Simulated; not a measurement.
Consider this model of amorphous Al30O47 on bcc Mo (110). Atoms 1 to 48 are the crystal's; the lateral cell is the crystal's, and c was relaxed. No test for moments was run.

```
Al30Mo48O47
1.0
    9.48245     0.00000     0.00000
    0.00000     8.94014     0.00000
    0.00000     0.00000    18.60394
Mo Al O
48 30 47
Cartesian
  9.47936   0.13360   0.30186
  1.48364   2.37293   0.35754
  9.41039   4.59189   0.46616
  1.55890   6.82470   0.49249
  3.11120   0.12150   0.26251
  4.70826   2.33708   0.28567
  3.07568   4.66287   0.33711
  4.78745   6.86400   0.36900
  6.28203   0.09051   0.29401
  7.83878   2.26200   0.40973
  6.23308   4.60804   0.43291
  7.93407   6.81028   0.47935
  1.63262   0.15071   2.56371
  0.05374   2.33351   2.55493
  1.65287   4.57559   2.58876
  0.04949   6.85442   2.58239
  4.80519   0.14487   2.50137
  3.21347   2.35990   2.48688
  4.79262   4.58547   2.55698
  3.22288   6.84253   2.55822
  7.95661   0.12254   2.57844
  6.38082   2.32669   2.53870
  7.96585   4.56957   2.59342
  6.36708   6.84420   2.56764
  0.11006   0.15701   4.84114
  1.69481   2.36715   4.83019
  0.12058   4.57834   4.82156
  1.70032   6.85303   4.75218
  3.25702   0.17035   4.74215
  4.84595   2.34058   4.79787
  3.27223   4.57917   4.77837
  4.88224   6.86396   4.76731
  6.43749   0.13384   4.83244
  8.01911   2.34000   4.84188
  6.44837   4.57131   4.76712
  8.01093   6.85513   4.83139
  1.79194   0.12691   6.97757
  0.29886   2.36752   7.07770
  1.85420   4.67110   7.00173
  0.14713   6.82950   6.90763
  4.95552   0.11352   7.00964
  3.40434   2.29038   6.97282
  5.01454   4.58508   6.86374
  3.29468   6.92167   6.80525
  8.10225   0.24020   7.16803
  6.51334   2.42561   7.02667
  8.12647   4.52747   6.97658
  6.40629   6.78883   6.99305
  3.36515   3.33686  13.22932
  5.25867   0.41513  12.61614
  1.25221   4.31938  15.93837
  3.43409   8.93688  10.20652
  1.62452   6.77347   9.68645
  2.57668   6.32423  14.61265
  2.88761   1.79418  15.99685
  6.94056   6.63142  12.47168
  8.63920   6.03370  10.10539
  6.29033   4.49051   9.97804
  4.27215   8.28155  15.69855
  1.24823   5.03596  12.44583
  5.84911   4.25461  13.21162
  8.61114   5.78751  14.55339
  7.75702   3.93598  16.93541
  9.12712   1.59841  15.97181
  4.42213   4.36061  16.19109
  8.55973   2.91323  13.11740
  2.18314   3.27750  10.04332
  6.23208   6.41832  15.86799
  2.24433   0.27328  13.29017
  3.89958   5.47347   9.11463
  6.91580   8.76590  10.22728
  0.47489   0.87425  10.52881
  5.92518   2.15026  15.16176
  8.33037   2.65334   9.73614
  3.87297   6.58487  12.11503
  0.05669   7.22291  16.79695
  4.87921   2.29809  10.45509
  8.60883   0.06199  13.04004
  3.25733   1.84546   9.78384
  7.98219   6.71397  16.05845
  4.27009   4.93412  12.65798
  7.40848   2.17610  16.35528
  5.58584   7.79680  16.92322
  8.43009   7.27366  13.39385
  4.28607   6.26368  15.43313
  4.51723   2.48199  16.65189
  6.14018   4.76830  16.66504
  8.09496   4.50963   9.40976
  5.30080   0.52818  14.57821
  6.93765   2.92308  13.78272
  5.22108   0.41135  10.39405
  4.76059   3.55061  14.58925
  6.49909   2.66834   9.71381
  5.35284   7.44875  12.58117
  4.77206   2.29076  12.26978
  6.69940   5.66666  14.16478
  2.79439   4.54853  16.86917
  6.51677   8.38745   8.32913
  3.47031   6.85462  10.32346
  0.74072   0.21775  12.23520
  3.20052   0.25808  16.81772
  2.09161   3.55508  11.82013
  4.46992   4.08260  10.13370
  6.71724   4.91620  11.70587
  8.94027   4.23231  15.65432
  8.38605   0.67511   9.61188
  1.25209   2.46828  16.39833
  0.70044   2.41553   9.39750
  2.79547   8.13500  14.60312
  0.00682   6.93138   8.86997
  8.86473   2.38431  11.46951
  9.18186   4.61113  13.20973
  2.68940   1.80473  14.15891
  2.11615   4.87591   9.21311
  2.18710   4.44908  14.33139
  0.63906   5.94262  11.02180
  3.44432   8.92696  12.04927
  7.08970   0.37130  12.14364
  2.24858   6.48968  12.84674
  0.95476   6.26993  15.49996
  5.71508   5.68495   8.73548
  9.02406   1.42639  14.18093
  9.47105   0.05184  16.68808
  1.69319   8.64840   9.78989
  7.42567   7.12634  10.74126
```

Calculation: PBE, scalar-relativistic without spin-orbit coupling (plane waves to 420 eV, PAW).

The film was packed at random, melted and quenched on the CHGNet potential while the crystal's atoms were held, annealed with the faces free, and all was then relaxed with DFT. O atoms were pushed apart under 1.9 Å during the dynamics, to hinder bonds among them. The hot cell started wider than the set density and was brought back towards it in steps. It is the lowest in DFT energy of 8 quenches. It is a model cell: composition and starting density were chosen by hand. No dispersion term was used.

Neighbours within Mo-Mo 3.04 Å, Mo-Al 2.85 Å, Mo-O 2.42 Å, Al-Al 2.66 Å, Al-O 2.52 Å, O-O 1.58 Å count as bonded. Two cations that share two anions don't count as bonded, nor two that share one unless they lie closer than Mo-Mo 2.95 Å, Mo-Al 2.77 Å, Al-Al 2.59 Å.

Question: Which bonds join crystal and film, and how many per nm² of interface (two interfaces a cell)?

Answer: Mo-O: 14 (8.3 per nm²), Mo-Al: 7 (4.1 per nm²).

Question: Give the coordination and bond lengths of the film's atoms.

Answer: 
```json
{
 "Mean coordination of Al by anions": "4.77 (2 with 3, 7 with 4, 17 with 5, 4 with 6); 7 close contacts or bonds to cations besides",
 "Mean coordination of O": "3.34 (31 with 3, 16 with 4)",
 "Mean Al-O bond": "1.881 Å (spread 0.116 Å, 143 counted)",
 "Bond angle at Al": "mean 106.1°, spread 27.0°",
 "Bond angle at O": "mean 112.4°, spread 19.4°"
}
```
